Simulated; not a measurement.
A structure of In-slab on MoSSe (a run towards one local minimum of the spacing) (MoSSe trigonal-prismatic (1H); facing atoms over hollows or bridges; layers strained to one cell) off equilibrium:

```yaml
crystal:
  lattice:
    - [3.21714, 0.00000, 0.00000]
    - [-1.60857, 2.78612, 0.00000]
    - [0.00000, 0.00000, 32.29100]
  atoms:
    - { symbol: S, position: [0.66667, 0.33333, 0.27872] }
    - { symbol: Mo, position: [0.33333, 0.66667, 0.32610] }
    - { symbol: Se, position: [0.66667, 0.33333, 0.37936] }
    - { symbol: In, position: [0.00000, 0.00000, 0.46917] }
    - { symbol: In, position: [0.66667, 0.33333, 0.55321] }
    - { symbol: In, position: [0.33333, 0.66667, 0.63724] }
    - { symbol: In, position: [0.00000, 0.00000, 0.72127] }
```

All values below come from PBE+D3(BJ) (plane waves to 420 eV, PAW). No spin–orbit coupling; the runs are not spin-polarised. Its k-point mesh 15×15×1, Fermi–Dirac width 0.05 eV. A dipole correction is on.

Question: What forces act on the atoms (eV/Å, in the order given)?

Answer: 
```tsv
atom	Fx	Fy	Fz
S1	0.000	0.000	-0.055
Mo2	0.000	0.000	0.081
Se3	0.000	0.000	-0.054
In4	0.000	0.000	-0.085
In5	0.000	0.000	0.181
In6	0.000	0.000	-0.164
In7	0.000	0.000	0.096
```
